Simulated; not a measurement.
Consider K₂Se in the anti-fluorite structure (space group Fm-3m, No. 225; a = 7.6097 Å).

The values are results of DFT with PBEsol, PAW potentials and a 420 eV plane-wave cutoff, spin-orbit coupling left out, not measurements.

It is then changed as follows: cell and atoms relaxed at a pressure of 1.5 GPa.

**Question.** How does this affect the mean gap deformation potential ΔEg/Δln V?

**Answer.** The mean gap deformation potential ΔEg/Δln V amounts to -2.1 eV.

Load acts through the strain it causes; cell and atoms are relaxed under it. No phonon test of stability was made.
